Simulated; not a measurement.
MgI2 on MgI2 (MgI2 octahedral (1T); facing I atop I, which symmetry holds and which is mostly a maximum against sliding), space group P-3m1.

```yaml
crystal:
  lattice:
    - [4.13330, 0.00000, 0.00000]
    - [-2.06665, 3.57955, 0.00000]
    - [0.00000, 0.00000, 27.90000]
  atoms:
    - { symbol: I, position: [0.66667, 0.33333, 0.30521] }
    - { symbol: Mg, position: [0.00000, 0.00000, 0.36542] }
    - { symbol: I, position: [0.33333, 0.66667, 0.42562] }
    - { symbol: I, position: [0.33333, 0.66667, 0.57438] }
    - { symbol: Mg, position: [0.66667, 0.33333, 0.63458] }
    - { symbol: I, position: [0.00000, 0.00000, 0.69479] }
```

The numbers are results of PBE+D3(BJ) (plane waves to 420 eV, PAW), not measurements. No spin–orbit coupling; PBE gaps are too small against experiment; with elements this heavy it can move edges by tenths of an eV. Its k-point mesh 9×9×1, Fermi–Dirac width 0.01 eV. A dipole correction is on.

Task: List the levels next to the gap at Γ of this cell's zone (1×1, so nothing is folded), from the top of the valence band (the table ends after a fixed count of bands, which can cut a degenerate set).

Result: 
```
band  E − E_v (eV)
----  ------------
v4          -0.034
v3          -0.034
v2           0.000
v1           0.000
c1           3.948
c2           4.330
c3           4.892
c4           4.979
```
